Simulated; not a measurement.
Terminations of the (0001) surface of hcp Zr, measured from the surface 'clean 1x1'. Atoms come from or go to: Ag: fcc Ag, Au: fcc Au, Cu: fcc Cu, Ge: germanium, Hf: hcp Hf, Ir: fcc Ir, Mg: hcp Mg, Re: hcp Re, Sc: hcp Sc, Si: silicon, Zr: hcp Zr. ΔE is the energy of forming the row's surface from that one (negative: more stable at these reservoirs); the vacuum level's shift is aligned on the shared bottom. No zero-point or thermal terms. These are constructed structures in small cells; real faces may alloy, dewet or reconstruct in larger ones, and not all known structures of the face are among them. Slabs of about 13 Å with all that they carry, Fermi-Dirac smearing of 0.1 eV. Bottom of the slabs: a bare face, its two planes held. Relaxed from the named starts with such symmetry as they have, on meshes of like density; energies extrapolated to zero smearing; no spin-orbit coupling, no U. Spin-polarised runs, if any, are marked in brackets, and their order is one that fits the cell; the others ran without spin. A dash marks a value that is undefined for that row (no clear gap, or no work function of a gapped slab) or was not read reliably on its mesh.

Calculation: PBE (plane waves to 420 eV, PAW).

| surface | atoms added per 1x1 | ΔE per 1x1 (eV) | shift of the vacuum level (eV) | work function (eV) |
|---|---|---|---|---|
| a layer of Ge in place of the second plane | +1 Ge, -1 Zr | -0.77 | 0.06 | 4.24 |
| a pseudomorphic layer of Mg in the host's stacking | +1 Mg | -0.38 | -0.18 | 3.99 |
| a layer of Ir in place of the second plane (1 Zr–Zr bonds formed) | +1 Ir, -1 Zr | -0.78 | -0.36 | 3.82 |
| a layer of Sc in place of the second plane | +1 Sc, -1 Zr | 0.00 | 0.05 | 4.22 |
| a pseudomorphic layer of Cu in the host's stacking | +1 Cu | -0.05 | -0.48 | 3.70 |
| a layer of Au in place of the second plane | +1 Au, -1 Zr | -0.38 | -0.12 | 4.05 |
| a pseudomorphic layer of Re in the host's stacking | +1 Re | 1.34 | 0.20 | 4.38 |
| a pseudomorphic layer of Si in the host's stacking | +1 Si | 0.03 | 0.93 | 5.10 |
| a layer of Si in place of the second plane | +1 Si, -1 Zr | -0.68 | 0.06 | 4.24 |
| a layer of Hf in place of the second plane | +1 Hf, -1 Zr | … | 0.05 | 4.22 |
| a pseudomorphic layer of Ag in the host's stacking | +1 Ag | … | -0.59 | 3.59 |
| a pseudomorphic layer of Sc in the host's stacking | +1 Sc | -0.25 | -0.37 | 3.80 |

Question: Fill in the missing entries.

Answer: 
- a layer of Hf in place of the second plane, ΔE per 1x1 (eV): -0.02
- a pseudomorphic layer of Ag in the host's stacking, ΔE per 1x1 (eV): -0.47
